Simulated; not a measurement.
Base system: WS2 in the 2H-MoS2 type structure (space group P6_3/mmc, No. 194; a = 3.1148 Å, c = 11.7731 Å; layered, stacked along the Cartesian z axis).

Modification: a free-standing slab of 1 layer (3 atoms, 3 a layer) is cut normal to the stacking axis, with 15 Å of vacuum and the in-plane cell relaxed.

Levels (PAW): PBEsol-D3(BJ) (420 eV, spin-orbit coupling left out); r2SCAN (500 eV, without spin-orbit coupling).

The geometry is relaxed with PBEsol-D3(BJ).

| Quantity | Value |
|---|---|
| PBEsol-D3(BJ) band gap | 1.99 eV |
| PBEsol-D3(BJ) gap character | indirect, K → K–Γ (50 % along) |
| PBEsol-D3(BJ) hole mass | 0.41 mₑ (at K) |

**Question.** Predict the band gap, gap character and hole mass from r2SCAN.

**Answer.** The band gap rises by 0.18 eV to 2.17 eV; the gap character stays indirect, K → K–Γ (50 % along), but only by about 0.01 eV, as the direct gap at K is 2.18 eV; the hole mass (in plane) remains 0.41 mₑ (at K).

Single points use the geometry relaxed with PBEsol-D3(BJ). With W present, leaving out spin-orbit coupling can change the band edges, and so close a call between direct and indirect isn't settled at this level: real WS2 monolayers are known as direct-gap semiconductors, with the gap at K. Masses are band curvatures over ±0.01 Å⁻¹ around the edge. Stability against distortions was not tested. Labels are those of the standard path for the cell's own space group.
